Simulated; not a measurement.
The slab is C(111) 1x1 surface, 12 top atoms, 3 bilayers, bottom bilayer H-capped and fixed, every top atom capped by H; cell 7.5 x 8.7 Å; about 5 Å thick over the host's atoms, 36 atoms held. Computed with PBE-D3(BJ) (plane waves to 420 eV, PAW). k mesh 2 x 1 x 1. The slab states were run without spin polarisation. No Hubbard U. Slab thickness, cell and mesh are as stated and are not converged limits. Energies are static: no zero-point or thermal part. Each state was relaxed from one prepared geometry.

End state of this step: TiF4 exchanges a ligand with a surface C-H group and HF forms. Atoms near the product:

| atom | x (Å) | y (Å) | z (Å) |
|---|---|---|---|
| C(0) | -0.002 | 8.709 | 6.709 |
| H(14) | 0.004 | 8.706 | 7.814 |
| H(15) | 1.227 | 10.840 | 7.814 |
| C(17) | 1.252 | 6.539 | 6.706 |
| H(31) | 1.227 | 6.577 | 7.809 |
| C(32) | 2.515 | 8.711 | 6.708 |
| H(46) | 2.512 | 8.717 | 7.814 |
| H(62) | 1.604 | 7.445 | 10.033 |
| H(63) | 3.800 | 6.580 | 7.811 |
| H(95) | -1.256 | 6.530 | 7.810 |
| Ti(a0) | 2.516 | 4.382 | 8.934 |
| F(a1) | 1.034 | 8.200 | 10.055 |
| F(a2) | 1.082 | 3.597 | 9.597 |
| F(a3) | 2.540 | 6.040 | 9.660 |
| F(a4) | 3.922 | 3.543 | 9.597 |

**Question.** What energy does it take to move HF into the gas, one a cell, with the surface relaxed behind it, and what are its closest contacts before it leaves?

**Answer.** 0.31 eV. Its closest contacts to the rest of the cell: H(62)...F(a3) 1.73 Å, H(62)...H(31) 2.42 Å, F(a1)...H(14) 2.52 Å.

Here TiF4 is the monomer.
